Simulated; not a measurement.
Results of G0W0@PBEsol (plane waves, hard PAW, contour deformation, complete-basis limit) for SnSe (Cmcm, No. 63, 4 atoms in the cell; start COD 9008296; the formula has other measured phases).

Settings: largest k mesh 4×4×4 (not extrapolated in the mesh).

Cell (measured lattice):

SnSe is modelled in the orthorhombic space group Cmcm (No. 63), Pearson symbol oS8. Conventional cell: a = 4.310 Å, b = 11.705 Å, c = 4.318 Å, α = β = γ = 90.00°. Sn on 4c has 1 Se at 2.762 Å and 4 Se at 3.063 Å (square pyramidal). Se on 4c sees 1 Sn at 2.762 Å and 4 Sn at 3.063 Å (square pyramidal). (Neighbours: up to the widest gap in distance over summed covalent radii, below 1.35, at either atom; cation-cation and far metal-metal contacts left out.)
(The calculation used a cell of 4 atoms; values per cell refer to that cell.)

Question: Predict the band gap.

Answer: 
band gap: 0.46 eV

Note: filled d or f shells below the valence bands can shift G0W0 gaps through exchange with them, which wasn't tested here; cell and atoms aren't relaxed at this level; the gap holds a correction of -0.07 eV to the complete basis; the gap is lowered by 0.39 eV for band edges off the mesh, as the parent functional finds them.

Spin–orbit coupling is not included.

Static lattice: no zero-point or thermal effects.

It cost very roughly 3 core-hours of CPU time.

The program is a first-principles code.
